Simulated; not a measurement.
Band offsets of GaAs less AlP at a (001) junction, both in the zinc blende type on the lattice of AlP, with P as the shared anion layer at both interfaces and GaAs strained in plane to AlP, from a 6/6 superlattice relaxed at PBE. Every level ran on that geometry; hybrids on coarser meshes.

Levels used, each named beside its values: PBE (plane waves to 420 eV, PAW); HSE06 (plane waves to 420 eV, PAW); HSE06 with spin-orbit coupling (plane waves to 420 eV, PAW). Geometries and values that name no level are of the first. Values not marked SOC have no spin–orbit coupling; PBE gaps are too small against experiment. Its k-point mesh 8×8×1, Fermi–Dirac width 0.01 eV. HSE06 ran on meshes of its own (5×5×4, 4×4×1, 4×4×3); its edges and gaps are taken over the mesh and over extra points off it, mostly where PBE has its edges.

```tsv
level	valence offset (eV)	conduction offset (eV)	alignment
PBE	+1.04	-0.26	–
HSE06 edges, PBE line-up	[?]	[?]	–
HSE06	[?]	[?]	–
HSE06+SOC	[?]	[?]	–
```

What belongs in the gaps?


- HSE06 edges, PBE line-up, valence offset (eV): +1.12
- HSE06 edges, PBE line-up, conduction offset (eV): +0.02
- HSE06, valence offset (eV): +1.17
- HSE06, conduction offset (eV): +0.07
- HSE06+SOC, valence offset (eV): +1.26
- HSE06+SOC, conduction offset (eV): +0.09

Against the last row, PBE's valence offset differs by -0.22 eV and its conduction offset by -0.35 eV (PBE less that row).
